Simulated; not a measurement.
Worked sum: formation energy of Cs4C23 (Pm-3n) from the elements

Subject: the formation energy of Cs4C23 (Pm-3n) from the elements. Reaction: 4 Cs (bcc) + 23 C (graphite) → Cs4C23 (Pm-3n). The sign is products less reactants. The value is per atom of the solid.

Cs4C23 (Pm-3n), 54 atoms in the cell; this is a structure built by hand that this text hasn't matched to a measured one. Conventional cell: a = 7.6908 Å, b = 7.6908 Å, c = 7.6908 Å, α = 90.00°, β = 90.00°, γ = 90.00°.

Method: PAW, neutral cells at 0 K with nuclei at rest, on structures from PBE+D3(BJ). The program runs with its default PAW set. Other levels take these structures. The lattices are those relaxed with PBE+D3(BJ), so at other levels the solids can be strained, which adds to the spread. Larger cells are relaxed from a start prepared with the learned potential CHGNet, on a coarser mesh till forces fall under 0.03 eV/Å, which some starts already meet. A dispersion term (D3(BJ), or D4 for r2SCAN) was computed beside these levels and is taken off wherever the name lacks it. Spin-orbit coupling is left out.

Total energies of the cells in eV, at zero smearing width. They compare only within one column; the weights balance every element.

```csv
cell,atoms,weight,r2SCAN,RPBE
Cs4C23 (Pm-3n),54,+1,-56962.22922,-56942.19184
Cs (bcc),1,−8,-5685.91527,-5680.40067
C (graphite),4,−23/2,-1006.66207,-1008.87576
```

r2SCAN: (-56962.22922) − 8 × (-5685.91527) − 23/2 × (-1006.66207) = 101.707 eV; dividing by 54 atoms gives 1.88 eV/atom.

RPBE: (-56942.19184) − 8 × (-5680.40067) − 23/2 × (-1008.87576) = 103.085 eV; dividing by 54 atoms gives 1.91 eV/atom.

What follows from the r2SCAN value: A formula unit of Cs4C23 has 27 atoms, so it forms with 1.8835 × 27 = 50.855 eV, or 4906.7 kJ/mol at 96.485 kJ/mol per eV.
